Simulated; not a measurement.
## Electron-phonon data for Cu (P6_3/mmc)

Here is the system:

```yaml
crystal:
  lattice:
    - [2.51166, 0.00000, 0.00000]
    - [-1.25583, 2.17516, 0.00000]
    - [0.00000, 0.00000, 8.27972]
  atoms:
    - { symbol: Cu, position: [0.00000, 0.00000, 0.00000] }
    - { symbol: Cu, position: [0.00000, 0.00000, 0.50000] }
    - { symbol: Cu, position: [0.33333, 0.66667, 0.25000] }
    - { symbol: Cu, position: [0.66667, 0.33333, 0.75000] }
```

These are PBEsol, DFPT electron-phonon coupling, linearised Boltzmann equation (plane waves, PAW, scalar-relativistic) values and carry that method's errors. Geometry: relaxed with this functional, without spin-orbit coupling.

* **resistivity at 300 K**: 2.00 (x), 2.00 (y), 1.95 (z) μΩ·cm
* **resistivity at 77 K**: 0.24 (x), 0.24 (y), 0.22 (z) μΩ·cm
* **electron mean free path at 300 K (weighted by the current that each state carries)**: 35 (x), 35 (y), 38 (z) nm
* **resistivity times mean free path for one path shared by all states (from the Fermi surface's area)**: 6.5 (x), 6.5 (y), 7.2 (z) ×10⁻¹⁶ Ω·m²
* **electron-phonon coupling λ**: 0.134
* **transport coupling λ_tr**: 0.137 (x), 0.137 (y), 0.129 (z)
* **logarithmic mean phonon energy**: 18.2 meV
* **density of states at the Fermi level**: 0.62 states/(eV·spin·cell)
* **Drude plasma energy**: 8.7 eV
* **Tc for μ* = 0.10 (anisotropic Eliashberg)**: below 1 K
* **Tc for μ* = 0.13 (anisotropic Eliashberg)**: below 1 K

A metal at this level (no band gap). Only scattering by harmonic phonons is included (no impurities, grain boundaries, electron-electron scattering or thermal expansion). Spin-orbit coupling is left out. Halving the electron mesh (40x40x12) moves the resistivity by up to 6 % at 300 K, the mean free path by up to 2 %, the coupling by up to 1 %. Smearing 0.20 eV; phonons on a 6x6x2 q mesh, which this run doesn't test and which matters most at low temperature. Tc comes from the anisotropic Migdal-Eliashberg equations with μ*, a chosen number, referred to 21 meV.

Cu (P6_3/mmc) is not the form stable at room temperature and pressure; it is a metastable, high-pressure, high- or low-temperature or hypothetical form.
